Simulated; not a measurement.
PBE against PBEsol: hypothetical P6_3mc GeSe, 3 layers

Base system: GeSe in the wurtzite structure (space group P6_3mc, No. 186; a = 4.790 Å, c = 5.862 Å; a hypothetical phase, not in the database extracts checked). Axes: x lies along a and z along c of the hexagonal cell.

(Cell as relaxed with PBE.)

Levels (PAW, earlier PAW set): PBE (420 eV, no spin-orbit coupling); PBEsol (420 eV, no spin-orbit coupling).

Each level relaxes its own structure.

```
base                      PBE    PBEsol
-------------------  --------  --------
volume per atom      29.12 Å³  27.31 Å³
lattice parameter a   4.790 Å   4.710 Å
band gap              0.92 eV   0.54 eV
```

Modification: a free-standing slab of 3 layers (12 atoms, 4 a layer) is cut normal to the y axis, with 15 Å of vacuum and the in-plane cell held at bulk.

```csv
quantity,PBE,PBEsol
band gap,0.47 eV,___
excess energy per area of both faces (slab less bulk energy over the cell's area: twice a surface energy),0.22 J/m²,___
smallest direct gap,1.42 eV,___
gap character,"indirect, k = (0.429, 0, 0) in the run's primitive reciprocal basis → Z",___
```

Problem. What does PBEsol give?

Solution. 
- band gap, PBEsol: 0.25 eV
- excess energy per area of both faces (slab less bulk energy over the cell's area: twice a surface energy), PBEsol: 0.34 J/m²
- smallest direct gap, PBEsol: 1.17 eV
- gap character, PBEsol: indirect, k = (0.429, 0, 0) in the run's primitive reciprocal basis → Z

PBE's band gap lies 0.22 eV above PBEsol's; PBE's excess energy per area of both faces lies 0.12 J/m² below PBEsol's; PBE's smallest direct gap lies 0.25 eV above PBEsol's; the two agree on the gap character. Neither level is exact; PBEsol is the comparison here, not a measurement.

Slab and bulk use different k-meshes, which limits the precision of the excess energy. Whether these cells are dynamically stable was not tested. A zero or small gap of GeSe can be the functional's error rather than a property of the material. Labels are those of the standard path for the cell's own space group.
